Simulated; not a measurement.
ZrAl3 (I4/mmm, No. 139) was calculated with r²SCAN+rVV10 (PAW).

Settings: plane-wave cutoff 560 eV, 20×20×20 k mesh, Fermi–Dirac smearing 0.05 eV, scalar-relativistic PAW data made under PBE.

Computed points:

| V (Å³/atom) | E − E_lowest (meV/atom) | P (GPa) |
|---|---|---|
| 16.460 | 10.24 | 4.94 |
| 16.803 | 2.48 | 2.35 |
| 17.146 | 0.00 | 0.01 |
| 17.489 | 2.29 | -2.12 |
| 17.832 | 8.91 | -4.04 |

### Question
Fit the third-order Birch–Murnaghan equation and give B0 and B′.

### Answer
V0 = 17.147 Å³/atom, B0 = 111 GPa, B′ = 4.0 (fit to the energies at full precision).

Shape and atoms are relaxed at each volume.

Note: the bulk modulus comes from volumes at which shape and atoms were relaxed.

The computed numbers hold no vibrational or temperature effects.

Cost on a shared machine: about 3 core-hours (a rough figure).

The program is a quantum-chemistry and plane-wave code.
